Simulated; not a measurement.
Structure of amorphous Si24O48Ru (periodic cell):

```xyz
73
Lattice="10.3204 0.0000 0.0000 0.0000 10.3204 0.0000 0.0000 0.0000 10.3204" Properties=species:S:1:pos:R:3 pbc="T T T"
Si     3.0907     5.5737     0.3864
Si     9.7174     2.5498     5.5027
Si     6.9470     0.8036    10.1075
Si    10.0936     8.6515     3.0598
Si     0.4299     5.7416     9.8196
Si     3.4515     5.9189     5.9869
Si     1.7021    10.2617     1.5382
Si     4.4390     0.6474     1.7358
Si     9.6917     3.5129     8.2128
Si     6.0211     8.4662     9.5569
Si     5.2745     5.9700     8.5017
Si     8.5970     6.3485     1.8444
Si     4.2863     8.4883     7.0407
Si     1.5156     7.3487     7.6305
Si     9.4828     7.5912     5.6995
Si     9.9253     1.7480     0.4451
Si     5.5748     9.5011     4.1996
Si     8.3912    10.2078     4.8922
Si     8.0965     5.0689     4.6651
Si     5.3976     3.7863     5.2477
Si     1.1400     2.5061     2.9088
Si     6.5295     3.0583     7.9176
Si     5.7032     7.2178     2.0768
Si     3.9355     3.5891     2.5634
O      0.1302     3.0579     6.8580
O      4.0522     4.4250     5.9605
O      8.6895     6.1694     5.7187
O      3.9290     6.0676     9.3793
O      9.0099     1.1063     5.7698
O      7.0197     6.3728     1.4701
O      3.4535     6.7908     4.6673
O      6.4608     5.0023     4.8813
O      1.7921     1.0332     2.7445
O      9.6327     5.8415     0.6823
O      0.5941     0.4437     0.4329
O      5.4152     8.2020     0.7228
O     10.2893     2.6665     1.7588
O      9.3508    10.0314     3.5664
O      9.9993     5.0668     8.5460
O      5.7560     4.4524     8.3510
O      6.1658     8.2286     3.3527
O      6.3104     1.8152     8.9565
O      8.3381     1.3635     0.4165
O      1.1408     7.1215     9.2184
O      0.5402     2.5278     4.3931
O      2.6679     8.4904     7.2842
O      0.1065     7.7826     6.9890
O      4.5529     0.0129     3.2482
O     10.2211     2.5769     9.4118
O      7.2007     9.6010     9.5173
O      8.4023     8.8122     5.7464
O      1.1329     8.9076     2.2266
O      2.1106     5.9813     6.9128
O      4.0836     2.2144     1.6806
O      4.1948     4.6309     1.2046
O      4.8451     9.1288     5.6663
O      2.2981     3.6540     2.8865
O      1.7174     4.8099    10.2426
O      8.5568     3.5687     5.0243
O      5.8742     0.5832     0.9726
O      8.6765     5.4031     3.1803
O      0.0989     7.7216     4.3651
O      6.4637     6.9897     8.9299
O      4.9157     3.1056     3.8582
O      9.0157     7.8886     2.1276
O      2.7121     6.7009     1.4767
O      3.2237    10.1493     0.9588
O      5.9972     2.7572     6.3908
O      6.8317     0.1747     4.5456
O      4.9435     9.0174     8.4177
O      4.6728     6.7440     7.0225
O      8.1019     3.3854     7.9440
Ru     3.9291     6.0363     2.8793
```

These are PBE, scalar-relativistic without spin-orbit coupling (plane waves to 420 eV, PAW) values and carry that method's errors.

The cell was made by melting and quenching with the CHGNet potential and then relaxed with DFT. O atoms were pushed apart under 1.9 Å during the dynamics, to hinder bonds among them. The hot cell started wider than the set density and was brought back towards it in steps. It is the lowest in DFT energy of 2 quenches. It is a model cell: composition and starting density were chosen by hand, and all elements were melted together. No dispersion term was used. Its density started from a set value of 2.33 and ended at 2.33 g/cm³. The quench (nominally 320 K/ps over its main leg) was far faster than any real one, so the model tends to hold more defects than a real film. One small periodic cell is one sample of the glass; other quenches scatter about these values. The volume was held where the preparation left it, at a PBE pressure of 0.7 GPa. Stress components on the final sampling reach 1.8 GPa. Cycles of charging lowered its energy after that relaxation.

Cut-offs for bonds: Si-Si 2.60 Å, Si-O 1.96 Å, Si-Ru 2.83 Å, O-O 1.58 Å, O-Ru 2.33 Å, Ru-Ru 3.21 Å. Two cations that share two anions don't count as bonded, nor two that share one unless they lie closer than Si-Si 2.38 Å, Si-Ru 2.75 Å, Ru-Ru 3.12 Å.

Question: Give the coordination numbers, mean bond lengths and angles.

Answer: 
| Item | Value |
|---|---|
| Mean coordination of Si by anions | 3.96 (1 with 3, 23 with 4); 2 close contacts or bonds to cations besides |
| Mean coordination of O | 2.04 (46 with 2, 2 with 3) |
| Mean coordination of Ru by anions | 3.00 (1 with 3); 2 close contacts or bonds to cations besides |
| Mean Si-O bond | 1.640 Å (spread 0.036 Å, 95 counted) |
| Mean O-Ru bond | 2.058 Å (spread 0.103 Å, 3 counted) |
| Mean Si-Ru close contact | 2.373 Å (spread 0.095 Å, 2 counted) |
| Bond angle at Si | mean 109.1°, spread 7.8° |
| Bond angle at O | mean 133.6°, spread 18.1° |
| Bond angle at Ru (O and Si neighbours together) | mean 102.2°, spread 29.5° |

Question: Counting neighbours of every kind, cations included, which atoms depart from the most common coordination of their element?

Answer: Si24 has 5 (O54 1.64 Å, O57 1.67 Å, O64 1.69 Å, O55 1.73 Å, Ru73 2.47 Å); O55 has 3 (Si1 1.67 Å, Si24 1.73 Å, Ru73 2.20 Å); O71 has 3 (Si11 1.77 Å, Si13 1.79 Å, Si6 1.80 Å).

Question: List the pairs of like atoms that count as bonded by the rules above.

Answer: There are none by these rules.
